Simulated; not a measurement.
Subject: the energy of the reaction as written. Reaction: cell B + 6 C (graphite) → cell A. Negative: the products are lower in energy.

Cell A: a stack of composition In2C6Se3 built on C (graphite, P6₃/mmc) (0001), with 6 atoms on that crystal's sites, 11 atoms, hexagonal cell of 4.27 Å (15.8 Å²), symmetry P3m1 within 0.02 Å, 10.0 Å thick under 15 Å of vacuum, in-plane vectors held at the crystal's, which may strain the added film; planes from bottom to top: C6 | Se | In | Se | In | Se, its two faces unlike (dipole correction applied), in two parts with no bond between them, 3.5 Å apart at the widest; spin state with PBE: run without spin, k-point mesh 13×13×1.
```yaml
crystal:
  lattice:
    - [4.26949, 0.00000, 0.00000]
    - [2.13474, 3.69749, 0.00000]
    - [0.00000, 0.00000, 24.83915]
  atoms:
    - { symbol: C, position: [0.66663, 0.66670, 0.30604] }
    - { symbol: C, position: [0.66663, 0.33334, 0.30604] }
    - { symbol: C, position: [0.33337, 0.33334, 0.30604] }
    - { symbol: C, position: [0.33337, 0.99996, 0.30604] }
    - { symbol: C, position: [0.00000, 0.99996, 0.30604] }
    - { symbol: C, position: [0.00000, 0.66670, 0.30604] }
    - { symbol: Se, position: [0.00000, 0.33333, 0.44520] }
    - { symbol: In, position: [0.66667, 0.00000, 0.49078] }
    - { symbol: Se, position: [0.66667, 0.00000, 0.59296] }
    - { symbol: In, position: [0.33333, 0.66667, 0.65726] }
    - { symbol: Se, position: [0.00000, 0.33333, 0.70722] }
```

Cell B: a stack of composition In2Se3 on the in-plane vectors of InSe (P6₃/mmc) (0001), but not a cut of that crystal, 5 atoms, hexagonal cell of 4.03 Å (14.1 Å²), symmetry P3m1 within 0.02 Å, 6.8 Å thick under 16 Å of vacuum, so it may be strained; planes from bottom to top: Se | In | Se | In | Se, its two faces unlike (dipole correction applied); a model cell; spin state with PBE: run without spin, k-point mesh 8×8×1.
```
CELL_PARAMETERS angstrom
      4.03173     0.00000     0.00000
      2.01587     3.49158     0.00000
      0.00000     0.00000    22.44953
ATOMIC_POSITIONS crystal
  Se 0.00000 0.00000 0.34554
  In 0.33333 0.33333 0.40215
  Se 0.33333 0.33333 0.51463
  In 0.66667 0.66667 0.58943
  Se 0.00000 0.00000 0.64910
```

Reference: C (graphite, P6₃/mmc), 12 atoms in the cell, the relaxed perfect crystal repeated, atoms not moved again, k-point mesh 13×13×6 on the run's own vectors.

Computed with an electronic-structure code (plane waves, PAW), the program's default PAW set, cutoff 420 eV, 500 eV for r2SCAN. The structures are at rest with PBE+D3(BJ), within the held lattices; other levels are single points on them. Neutral cells; Fermi-Dirac smearing of at most 0.10 eV in the solids, energies taken to zero width. The lattices are those relaxed with PBE+D3(BJ) or held as stated, so at other levels the solids can be strained, which adds to the spread. A dispersion term (D3(BJ), or D4 for r2SCAN) was computed beside these levels and is taken off wherever the name lacks it. Static lattices, no vibrational contributions. No structure search was made; lower ones may exist. Spin-orbit coupling is left out. No correction for cell size. The cells' k-point meshes differ in density, so the last digit is unsettled. Cell A has symmetry P3m1 within 0.02 Å and got no random move, so less symmetric positions, which may lie lower, weren't tried. Cell B has symmetry P3m1 within 0.02 Å and got no random move, so less symmetric positions, which may lie lower, weren't tried.

Give the value at the level PBE+D3(BJ).

0.32 eV, for cell B + 6 C (graphite) → cell A.

How does the value move with the functional?


```tsv
Level	value (eV)	less PBE+D3(BJ)
PBE	0.06	-0.26
r2SCAN	0.27	-0.05
r2SCAN+D4	0.40	0.08
```

The levels shown span 0.34 eV, from PBE (0.06) to r2SCAN+D4 (0.40).

The program is a code for electronic structure.
